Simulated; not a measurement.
# (Si)1/(Ge)3 zinc blende (001) superlattice on Si

A (001) superlattice of 1 double layers of Si and 3 of Ge (both in the zinc blende type), in-plane lattice that of Si; the cell holds Si2Ge6.

Method: PBE (plane waves to 420 eV, PAW). Spin–orbit coupling is left out; PBE gaps are too small against experiment. Its k-point mesh 8×8×3, Fermi–Dirac width 0.01 eV.

```
Quantity                                                                              Result
---------------------------------------------------------------------  ---------------------
period                                                                               11.65 Å
in-plane lattice vector                                                              3.869 Å
strain of bulk Ge held on this lattice, in plane and along the normal  -5.03 %, then +3.50 %
PBE gap of the superlattice over the mesh and listed points off it             under 0.05 eV
```

```
CELL_PARAMETERS angstrom
      3.86904     0.00000     0.00000
      0.00000     3.86904     0.00000
      0.00000     0.00000    11.65001
ATOMIC_POSITIONS crystal
  Si 0.00000 0.00000 0.00032
  Si 0.50000 0.00000 0.11677
  Ge 0.50000 0.50000 0.23897
  Ge 0.00000 0.50000 0.36708
  Ge 0.00000 0.00000 0.49470
  Ge 0.50000 0.00000 0.62238
  Ge 0.50000 0.50000 0.75001
  Ge 0.00000 0.50000 0.87811
```
